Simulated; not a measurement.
Take NaF in the rock salt structure (space group Fm-3m, No. 225; a = 4.7012 Å) as the base. Axes: x, y, z lie along the cube axes.

Calculations: unnamed code, PBE, PAW, cutoff 420 eV, no spin-orbit coupling.

Before the change:

```
Item                                        Result
-----------------------------  -------------------
Shortest interatomic distance              2.351 Å
Band gap                                   6.09 eV
Valence-band top at Γ          0.00, 0.00, 0.00 eV
```

Perturbation: tensile biaxial strain of 2.50 % in the plane normal to [001], as in epitaxy on a mismatched substrate; the out-of-plane cell vector and the atoms relax.

Question: How does this affect the shortest interatomic distance?

Answer: The shortest interatomic distance drops by 0.0274 Å, from 2.351 Å to 2.323 Å.

Question: What happens to the band gap?

Answer: The band gap decreases by 0.193 eV, from 6.09 eV to 5.89 eV.

Question: Predict the new valence-band top at Γ.

Answer: The valence-band top at Γ (three highest levels, from the VBM) goes from 0.00, 0.00, 0.00 eV to 0.00, 0.00, -0.01 eV.

Question: Estimate the effect on the out-of-plane strain.

Answer: The out-of-plane strain amounts to -1.16 %.

No phonon test of stability was made.
